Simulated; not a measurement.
# Zr, response to strain

The parent structure is Zr in the hcp (Mg type) structure (space group P6_3/mmc, No. 194; a = 3.2304 Å, c = 5.1788 Å; relaxed with 0.1 eV smearing). Axes: x lies along a and z along c of the hexagonal cell.

Strains are applied to the cell and any free atomic positions relax.

Level of theory: Kohn–Sham DFT with the PBE functional, run with PAW and 420 eV plane waves, spin-orbit coupling left out.

Notes on the quantities. energy relative to the base: free energy F.

```
case                         energy relative to the base  volume per atom
---------------------------  ---------------------------  ---------------
base                                          0 meV/atom         23.40 Å³
tensor shear ε_xz = +0.86 %                            …         23.40 Å³
tensor shear ε_xz = +0.57 %                +0.2 meV/atom         23.40 Å³
tensor shear ε_xz = +1.71 %                +2.2 meV/atom         23.39 Å³
tensor shear ε_xz = +0.29 %                +0.1 meV/atom         23.40 Å³
tensor shear ε_xz = +2.00 %                +2.9 meV/atom         23.39 Å³
tensor shear ε_xz = +1.43 %                +1.5 meV/atom         23.40 Å³
tensor shear ε_xz = +1.14 %                +1.0 meV/atom         23.40 Å³
```

### Question
What belongs in the blanks?

### Answer

- tensor shear ε_xz = +0.86 %, energy relative to the base: +0.5 meV/atom

No phonon test of stability was made. The final runs are not spin-polarised.
